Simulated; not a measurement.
SiO2 (Pbcn, No. 60; cell taken from a computed entry) was calculated with PBEsol (PAW).

Settings: plane-wave cutoff 520 eV, 8×8×8 k mesh, scalar-relativistic PAW data made under PBE.

Cell (relaxed at this level):

```
CELL_PARAMETERS angstrom
      4.08158     0.00000     0.00000
      0.00000     5.04096     0.00000
      0.00000     0.00000     4.49600
ATOMIC_POSITIONS crystal
  Si 0.50000 0.34792 0.75000
  Si 0.50000 0.65208 0.25000
  Si 0.00000 0.15208 0.25000
  Si 0.00000 0.84792 0.75000
  O  0.26839 0.61715 0.58015
  O  0.73161 0.38285 0.41985
  O  0.23161 0.88285 0.08015
  O  0.76839 0.11715 0.91985
  O  0.76839 0.88285 0.41985
  O  0.23161 0.11715 0.58015
  O  0.73161 0.61715 0.91985
  O  0.26839 0.38285 0.08015
```

Q: Give the computed Voigt–Reuss–Hill bulk modulus, polycrystal shear modulus (Hill average), Young modulus and Poisson ratio.

A: 
- Voigt–Reuss–Hill bulk modulus: 310 GPa
- polycrystal shear modulus (Hill average): 221 GPa
- Young modulus: 535 GPa
- Poisson ratio: 0.212

Note: the relaxation could not lower the start's symmetry, so the cell can be a saddle point above a distorted one.

Elastic constants are with the ions relaxed.

Computed values are for the static lattice.

Cost on a shared machine: about 60 core-minutes (a rough figure).

The program is a first-principles code.
